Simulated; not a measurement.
# ZrSi2: element substitutions

Take ZrSi2 (space group Cmcm, No. 63; a = 3.675 Å, b = 14.567 Å, c = 3.656 Å) as the base.

Each row replaces one element on all its sites; cell and atoms are relaxed.

Calculations: PBEsol (plane waves to 420 eV, PAW, no spin-orbit coupling).

```csv
case,density,shortest interatomic distance
base,5.00 g/cm³,2.412 Å
Zr → Mo,6.19 g/cm³,2.432 Å
Si → C,6.48 g/cm³,1.636 Å
Si → Ag,9.23 g/cm³,2.888 Å
```

No phonon test of stability was made. As relaxed here, MoSi2, ZrC2 and ZrAg2 are hypothetical phases, not in the database extracts checked. All final runs are without spin polarisation. MoSi2 and ZrAg2 changed shape or symmetry markedly on relaxing and may have left the parent's structure type. ZrAg2 has a high density of states at the Fermi level and may be magnetic at this level.

The program is a code for electronic structure.
